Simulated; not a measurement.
Start from ZnTe in the zinc blende structure (space group F-43m, No. 216; a = 6.1791 Å).

The other end (x = 1) is CdTe in the zinc blende structure (space group F-43m, No. 216): 36.23 Å³/atom, gap 0.59 eV.

Computed with plane-wave PAW DFT at the PBE level (unnamed code 420 eV), no SOC.

Cd replaces a fraction x of Zn; each row is one arrangement (x, atoms in the cell, starting space group or random), fully relaxed.

One change was made to it. Results:

| quantity | base | after |
|---|---|---|
| mixing energy | – | +14 meV/atom |
| mean first-shell distances | – | Zn–Te 2.696 Å (end compound 2.676 Å), Cd–Te 2.816 Å (end compound 2.866 Å) |
| band gap | 1.08 eV | 0.76 eV |

Q: Which change produced these results?
A. x(Cd) = 0.25, 8 atoms, Cm
B. x(Cd) = 0.667, 6 atoms, Imm2
C. x(Cd) = 0.25, 8 atoms, R3m
D. x(Cd) = 0.667, 6 atoms, P3m1

A: C, x(Cd) = 0.25, 8 atoms, R3m. For comparison, the band gap in the other runs: x(Cd) = 0.667, 6 atoms, P3m1 gives 0.58 eV; x(Cd) = 0.667, 6 atoms, Imm2 gives 0.67 eV; x(Cd) = 0.25, 8 atoms, Cm gives 0.84 eV.

Each cell is one ordered arrangement of few atoms, which overstates ordering effects compared with a random alloy. Spin-orbit coupling, missing from the scalar runs, can matter with Te. No phonon test of stability was made.
